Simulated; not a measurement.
Related cells compared by their Bader charge of Co.

Cell A: CoP3 (Im-3), 16 atoms in the cell, the relaxed perfect crystal repeated, atoms not moved again; spin state with PBE: no moments, k-point mesh 6×6×6 on the run's own vectors.

Cell B: a supercell of 16 sites of CoP3 (Im-3) with Li off the lattice sites (12 P at 2.93 Å and 8 Co at 3.34 Å); an odd number of electrons; spin state with PBE: no moments, k-point mesh 6×6×6.
```
CELL_PARAMETERS angstrom
      6.68843     0.00000     0.00000
     -2.22948     6.30591     0.00000
     -2.22948    -3.15296     5.46108
ATOMIC_POSITIONS crystal
  Co 0.00000 0.00000 0.50000
  Co 0.50000 0.50000 0.50000
  Co 0.00000 0.50000 0.00000
  Co 0.50000 0.00000 0.00000
  P  0.85313 0.64965 0.50278
  P  0.14687 0.35035 0.49722
  P  0.14687 0.64965 0.79652
  P  0.85313 0.35035 0.20348
  P  0.50278 0.85313 0.64965
  P  0.49722 0.14687 0.35035
  P  0.79652 0.14687 0.64965
  P  0.20348 0.85313 0.35035
  P  0.64965 0.50278 0.85313
  P  0.35035 0.49722 0.14687
  P  0.64965 0.79652 0.14687
  P  0.35035 0.20348 0.85313
  Li 0.00000 0.00000 0.00000
```

Plane-wave PAW calculations with the program, its default PAW set, cutoff 500 eV. The structures are at rest with PBE, within the held lattices; other levels are single points on them. Neutral cells; Fermi-Dirac smearing of at most 0.05 eV in the solids, energies taken to zero width. The lattices are those relaxed with PBE, so at other levels the solids can be strained. No structure search was made; lower ones may exist. No correction for cell size. A dispersion term ran beside these levels; it doesn't touch the electrons. Cell B has a net moment of 0.4 μB with r2SCAN and 0.0 μB with PBE. Electrons of density maxima off the nuclei are shared among the atoms. Mean over the atoms, with the range where they differ; positive means electrons lost.

Give the Bader charge of Co (e) at the level r2SCAN, cell by cell.


```json
[
 {"system": "A", "r2SCAN": "0.20"},
 {"system": "B", "r2SCAN": "0.17"}
]
```

With r2SCAN the value differs by no more than 0.03 e between the cells.
